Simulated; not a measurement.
For ZrTeSe (P4/nmm, No. 129; start mp-1120787), LDA (PAW) gives:

| Property | Value |
|---|---|
| equilibrium lattice constant a | 4.280 Å |
| c axis length | 7.493 Å |
| bulk modulus | 64.8 GPa |
| cohesive energy | 5.46 eV/atom |

**Question.** What does r²SCAN (plane waves, PAW) give for the same quantities?

**Answer.** 
- lattice constant a: 4.607 Å (increases by 7.6 %)
- lattice parameter c: 7.211 Å (decreases by 3.8 %)
- bulk modulus: 58.8 GPa (drops by 9.3 %)
- cohesive energy: 4.33 eV/atom (drops by 1.13 eV/atom)

Changes are worked out from the printed values. The two cells differ in shape and volume far more than a change from LDA to r²SCAN usually brings, so the two levels may have relaxed into different minima of the same symmetry. The changes then aren't the effect of the functional alone.

Unless a cell is named, each level is at its own relaxed cell (LDA 22.88, r²SCAN 25.50 Å³/atom).

Levels without +SOC leave out spin–orbit coupling, which shifts energies and cells of such heavy elements.

Caveats: the bulk modulus is −V dP/dV from two relaxed cells at ±2 % in volume (LDA, r²SCAN); the relaxation could not lower the start's symmetry, so the cell can be a saddle point above a distorted one (LDA, r²SCAN). The program's density-functional and Hartree–Fock values are scalar-relativistic unless marked +SOC, with PAW data made under PBE.

A start named mp-… is a Materials Project structure, which can be a computed phase never made.
